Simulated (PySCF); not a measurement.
PySCF 2.14.0, BP86/def2-svp, df: aniline (Nc1ccccc1), 14 atoms. The geometry is a generated start, not checked to be a minimum at this level.

```json
{
  "task": "energy",
  "method": "bp86",
  "basis": "def2-svp",
  "two_electron_scheme": "density fitting",
  "mol.max_memory": "3000 MB",
  "mf.max_cycle": "100",
  "mf.init_guess": "minao (default)",
  "mf.DIIS": "CDIIS (default)",
  "mf.conv_tol": "1e-09 (default)",
  "mf.grids.level": "3 (default)",
  "basis_functions": "133",
  "grid_points": "167272"
}
```

```xyz
14

N      2.2490    -0.3557     0.3047
C      0.8976    -0.1357     0.1102
C      0.2990     1.0453     0.5473
C     -1.0644     1.2289     0.4173
C     -1.8556     0.2439    -0.1491
C     -1.2680    -0.9329    -0.5852
C      0.0938    -1.1234    -0.4599
H      2.6754    -1.0474    -0.2930
H      2.8137     0.4687     0.4392
H      0.9141     1.8164     0.9906
H     -1.5090     2.1523     0.7599
H     -2.9200     0.3908    -0.2510
H     -1.8751    -1.7085    -1.0295
H      0.5495    -2.0427    -0.8014
```

One run each on 2 threads, 1 BLAS thread. Values of diis_space tried: 3, 5, 8 (default), 12, 20.

Problem. Predict the course of the Fock builds along this series.

Solution. Fewest Fock builds, within one of each other: 5 with 13, 8 (default) with 12, 12 with 12, 20 with 12. The count rises to 18 at 3. All converge to one solution.

```json
[
 {"diis_space": "3", "Fock builds": "18", "end": "same solution"},
 {"diis_space": "5", "Fock builds": "13", "end": "same solution"},
 {"diis_space": "8 (default)", "Fock builds": "12", "end": "same solution"},
 {"diis_space": "12", "Fock builds": "12", "end": "same solution"},
 {"diis_space": "20", "Fock builds": "12", "end": "same solution"}
]
```
